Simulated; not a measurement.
Partial pair distribution functions of a relaxed model of amorphous Si$_{24}$O$_{49}$K$_{2}$, broadened by 0.06 Å; density 2.21 g/cm³. Calculation: PBE, scalar-relativistic without spin-orbit coupling (plane waves to 420 eV, PAW).

A CHGNet melt-quench gave the starting glass, which DFT then relaxed. O atoms were pushed apart under 1.9 Å during the dynamics, to hinder bonds among them. The hot cell started wider than the set density and was brought back towards it in steps. It is the lowest in DFT energy of 2 quenches. It is a model cell: composition and starting density were chosen by hand, and all elements were melted together. No dispersion term was used. Its density started from a set value of 2.21 and ended at 2.21 g/cm³. The simulated quench (nominally 480 K/ps over its main leg) is rapid and tends to freeze in more defects than a deposited or slowly cooled glass has. One small periodic cell is one sample of the glass; other quenches scatter about these values. The volume was held where the preparation left it and the shape relaxed, at a PBE pressure of -1.9 GPa (tension). Stress components on the final sampling reach 1.9 GPa.

| r (Å) | g Si-O | g O-K | g Si-Si | g O-O |
|---|---|---|---|---|
| 1.35 | 0.00 | 0.00 | 0.00 | 0.00 |
| 1.45 | 0.30 | 0.00 | 0.00 | 0.00 |
| 1.55 | 6.40 | 0.00 | 0.00 | 0.00 |
| 1.65 | 16.33 | 0.00 | 0.00 | 0.00 |
| 1.75 | 4.55 | 0.00 | 0.00 | 0.00 |
| 1.85 | 0.16 | 0.00 | 0.00 | 0.00 |
| 1.95 | 0.00 | 0.00 | 0.00 | 0.00 |
| 2.05 | 0.00 | 0.00 | 0.00 | 0.00 |
| 2.15 | 0.00 | 0.00 | 0.00 | 0.00 |
| 2.25 | 0.00 | 0.00 | 0.04 | 0.04 |
| 2.35 | 0.00 | 0.14 | 0.48 | 0.19 |
| 2.45 | 0.00 | 1.11 | 0.53 | 0.41 |
| 2.55 | 0.00 | 1.38 | 0.05 | 2.85 |
| 2.65 | 0.00 | 0.97 | 0.00 | 5.81 |
| 2.75 | 0.02 | 0.87 | 0.23 | 4.15 |
| 2.85 | 0.12 | 1.18 | 1.53 | 1.71 |
| 2.95 | 0.08 | 0.95 | 2.74 | 0.68 |
| 3.05 | 0.15 | 1.97 | 3.67 | 0.48 |
| 3.15 | 0.31 | 2.72 | 3.31 | 0.35 |
| 3.25 | 0.72 | 1.87 | 2.36 | 0.51 |
| 3.35 | 0.98 | 1.71 | 0.61 | 0.42 |
| 3.45 | 1.32 | 0.68 | 0.02 | 0.40 |
| 3.55 | 1.16 | 0.09 | 0.03 | 0.62 |
| 3.65 | 1.17 | 0.42 | 0.16 | 0.80 |
| 3.75 | 1.33 | 0.64 | 0.15 | 0.68 |
| 3.85 | 1.31 | 0.89 | 0.34 | 0.72 |
| 3.95 | 1.36 | 1.04 | 0.62 | 0.72 |
| 4.05 | 1.79 | 0.24 | 0.55 | 0.55 |
| 4.15 | 2.07 | 0.45 | 0.64 | 0.67 |
| 4.25 | 1.85 | 0.86 | 1.10 | 0.72 |
| 4.35 | 1.50 | 1.06 | 1.39 | 0.95 |
| 4.45 | 0.97 | 1.66 | 1.09 | 1.02 |
| 4.55 | 0.60 | 0.94 | 1.24 | 1.06 |
| 4.65 | 0.57 | 0.88 | 1.07 | 1.09 |
| 4.75 | 0.74 | 1.09 | 0.90 | 1.19 |
| 4.85 | 0.82 | 0.81 | 1.21 | 1.21 |
| 4.95 | 0.67 | 1.29 | 0.99 | 1.31 |
| 5.05 | 0.54 | 1.45 | 0.92 | 1.49 |

Within 1.92 Å each Si has 4.00 O neighbours on average.
